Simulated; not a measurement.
Start of a relaxation of Nb 3C with intrinsic stacking, 8 layers (in a parent form that need not be the stable one):

```yaml
crystal:
  lattice:
    - [2.98359, 0.00000, 0.00000]
    - [-1.49179, 2.58386, 0.00000]
    - [0.00000, 0.00000, 19.48870]
  atoms:
    - { symbol: Nb, position: [0.00000, 0.00000, 0.00000] }
    - { symbol: Nb, position: [0.33333, 0.66666, 0.12500] }
    - { symbol: Nb, position: [0.66667, 0.33333, 0.25000] }
    - { symbol: Nb, position: [0.00000, 0.00000, 0.37500] }
    - { symbol: Nb, position: [0.33333, 0.66666, 0.50000] }
    - { symbol: Nb, position: [0.66667, 0.33333, 0.62500] }
    - { symbol: Nb, position: [0.00000, 0.00000, 0.75000] }
    - { symbol: Nb, position: [0.33333, 0.66666, 0.87500] }
```

Calculation: PBE (plane waves to 420 eV, PAW). Scalar-relativistic, without spin–orbit coupling; the runs are not spin-polarised. Its k-point mesh 27×27×6, Fermi–Dirac width 0.1 eV.

Held fixed: cell quantities a, b, gamma; free forces relaxed under 0.01 eV/Å.

### Question
What does it relax into, and how much energy is released?

### Answer
The energy falls by 0.014 eV, and the end has space group P-3m1, which the start had and the run cannot lower.

```yaml
crystal:
  lattice:
    - [2.98359, 0.00000, 0.00000]
    - [-1.49179, 2.58386, 0.00000]
    - [0.00000, 0.00000, 19.74395]
  atoms:
    - { symbol: Nb, position: [0.00000, 0.00000, 0.00071] }
    - { symbol: Nb, position: [0.33333, 0.66667, 0.12642] }
    - { symbol: Nb, position: [0.66667, 0.33333, 0.25115] }
    - { symbol: Nb, position: [0.00000, 0.00000, 0.37551] }
    - { symbol: Nb, position: [0.33333, 0.66667, 0.49949] }
    - { symbol: Nb, position: [0.66667, 0.33333, 0.62385] }
    - { symbol: Nb, position: [0.00000, 0.00000, 0.74858] }
    - { symbol: Nb, position: [0.33333, 0.66667, 0.87429] }
```
